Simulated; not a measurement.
**Response to strain in TlBr**

Take TlBr in the CsCl type structure (space group Pm-3m, No. 221; a = 3.840 Å) as the base. Axes: x, y, z lie along the cube axes.

Strains are applied to the cell and any free atomic positions relax.

Method: LDA/PAW, without spin-orbit coupling.

Notes on the quantities. energy relative to the base: free energy F.

| variant | smallest direct gap | band gap | energy relative to the base |
|---|---|---|---|
| base | 1.37 eV | 1.37 eV | 0 meV/atom |
| uniaxial strain ε_zz = −3.00 % | 1.21 eV | 1.11 eV | +4.2 meV/atom |
| uniaxial strain ε_zz = −2.50 % | 1.24 eV | 1.15 eV | +2.9 meV/atom |
| uniaxial strain ε_zz = −2.00 % | 1.26 eV | 1.20 eV | +1.8 meV/atom |
| uniaxial strain ε_zz = −1.50 % | 1.29 eV | 1.24 eV | +1.0 meV/atom |
| uniaxial strain ε_zz = −1.00 % | 1.31 eV | 1.28 eV | +0.4 meV/atom |
| uniaxial strain ε_zz = −0.50 % | 1.34 eV | 1.32 eV | +0.1 meV/atom |
| uniaxial strain ε_zz = +0.50 % | 1.38 eV | 1.36 eV | +0.1 meV/atom |
| uniaxial strain ε_zz = +2.50 % | 1.42 eV | 1.33 eV | +2.7 meV/atom |
| uniaxial strain ε_zz = +3.00 % | 1.43 eV | 1.33 eV | +3.8 meV/atom |

Spin-orbit coupling, missing from the scalar runs, can matter with Tl. No phonon test of stability was made.
